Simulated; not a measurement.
# (Ti,Al)C: Al9TiC10

A 40-atom cell of (Ti,Al)C started in the rock salt structure, site fractions Ti 0.100, Al 0.900, short-range order -0.02 in the first shell of the mixed sites (0 is random, a negative value favours unlike neighbours), space group P-1 at the end.

The mixing enthalpy is taken against the end members in the rock salt type (which need not be the stable form of AlC), relaxed in the same cell and mesh.

The numbers are results of PBE (plane waves to 420 eV, PAW), not measurements. Scalar-relativistic, without spin–orbit coupling; the runs are not spin-polarised. Its k-point mesh 5×5×5, Fermi–Dirac width 0.05 eV.

| Property | Value |
|---|---|
| volume per atom | 9.81 Å³ |
| Al–C bonds | 2.141 Å on average, from 2.128 to 2.154 (108) |
| C–Ti bonds | 2.140 Å on average, from 2.117 to 2.148 (12) |
| mixing enthalpy per site of the mixed sublattice | 78 meV |
| departure of the mean lattice parameter from Vegard's line | under 0.15 %, inside the noise of the relaxations |

```
CELL_PARAMETERS angstrom
     -4.28588     2.14446    -6.42111
      4.27074     6.41607     2.14469
      4.29194    -6.43061    -2.14349
ATOMIC_POSITIONS crystal
  Ti 0.80333 0.10319 0.70334
  Al 0.90169 0.55127 0.85140
  Al 0.50033 0.24962 0.74947
  Al 0.60033 0.70131 0.89991
  Al 0.20017 0.40026 0.79959
  Al 0.30026 0.84992 0.94990
  Al 0.89984 0.05077 0.35097
  Al 0.60082 0.19960 0.40013
  Al 0.69918 0.65040 0.54987
  Al 0.30020 0.35074 0.44944
  Al 0.40016 0.79923 0.59903
  Al 0.99980 0.49926 0.50056
  Al 0.09889 0.94959 0.64979
  Al 0.69967 0.14869 0.05009
  Al 0.79967 0.60038 0.20053
  Al 0.39831 0.29873 0.09860
  Ti 0.49667 0.74681 0.24666
  Al 0.99974 0.00008 0.00010
  Al 0.09983 0.44974 0.15041
  Al 0.20111 0.90041 0.30021
  C  0.60002 0.45112 0.64988
  C  0.70020 0.90044 0.80063
  C  0.29989 0.59999 0.69883
  C  0.39909 0.04915 0.84976
  C  0.99982 0.74885 0.74987
  C  0.09954 0.19877 0.89907
  C  0.69998 0.39888 0.30012
  C  0.39926 0.54888 0.34884
  C  0.50212 0.99954 0.50058
  C  0.09853 0.69999 0.40017
  C  0.20147 0.15001 0.54983
  C  0.79788 0.85046 0.44942
  C  0.90074 0.30112 0.60116
  C  0.50028 0.49829 0.99786
  C  0.59980 0.94956 0.14937
  C  0.20046 0.65123 0.05093
  C  0.30018 0.10115 0.20013
  C  0.79972 0.35171 0.95214
  C  0.90091 0.80085 0.10024
  C  0.00011 0.25001 0.25117
```
